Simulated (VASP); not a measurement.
# Ir: energy against volume

Ir (fcc, Fm-3m, 14.515 Å³/atom and stress up to 0.14 GPa in the relaxed cell, cube axes along x, y and z) under an equal strain ε along all three axes. PBE in VASP (plane waves, PAW), 480 eV, 20×20×20 Γ-centred mesh, Methfessel-Paxton smearing 0.10 eV.

Here V stands for volume and E for E less E0.

```
volume (Å³/atom)  E less E0 (meV/atom)  pressure (GPa)
----------------  --------------------  --------------
13.6616                          62.02           24.65
13.8717                          34.14           17.69
14.0841                          14.85           11.27
14.2985                           3.63            5.34
14.5152                           0.00           -0.14
14.7340                           3.51           -5.17
14.9550                          13.73           -9.80
15.1782                          30.23          -14.06
15.4036                          52.63          -17.95
15.8611                              ?               ?
```

Fit E of the 9 rows that show it with the third-order Birch-Murnaghan form, a cubic in V^(-2/3). With u = V^(-2/3) - 0.168, the rows have u = 0.006984, 0.005213, 0.003467, 0.001749, 0.000055, -0.001613, -0.003256, -0.004875, -0.006471. Least squares gives E = 0.009 - 150.52·u + 1262052·u² + 4414197·u³. Residuals (row less fit): 0.000, -0.006, 0.009, 0.000, -0.005, -0.007, 0.004, 0.005, -0.004; standard error 0.007 (degrees of freedom: 5). Its minimum lies at u = 0.000060, so V0 = (0.168060)^(-3/2) = 14.51. There d²E/du² = 2526000 and d³E/du³ = 2.649e7, so B0 = (4/9) × 14.51^(-7/3) × 2526000 × 0.160218 = 350 GPa (the last factor turns the table's units into GPa), and B0' = 4 + (2/3) × 0.168060 × (2.649e7)/2526000 = 5.2. B0' rests on the cubic coefficient alone and has a standard error of 0.1 from these residuals.

### Question
Estimate the missing E (V = 15.8611); what did the run itself give?

### Answer
u = -0.009592, so E = 0.009 - 150.52 × (-0.009592) + 1262052 × (-0.009592)² + 4414197 × (-0.009592)³ = 113.674 meV/atom. The calculation gives 113.61 meV/atom, 0.064 meV/atom below the prediction (0.1 % of the range of E in the table). The row lies outside the fitted rows, so this is an extrapolation. From the scatter of the fitted rows alone, a prediction at this place has a standard error of 0.028 meV/atom, so the miss is 2.3 times that.

In a metal these values are sensitive to mesh and smearing; energies are taken to zero smearing, stresses follow the free energy. The runs aren't spin-polarised. Spin-orbit coupling is left out, which can shift these values for the heavy elements here. Other structures, which can take over under pressure, weren't tried. The same form fitted to the pressure column gives B0' = 5.2; series where the two differ by over 0.4 aren't shown. Rows are the converged runs of the series near zero and its far end, less any whose ions stayed unrelaxed beside relaxed ones; series whose fitted rows scatter by over a few per cent of the range, as at a crossing or softening among them, aren't shown in this form.
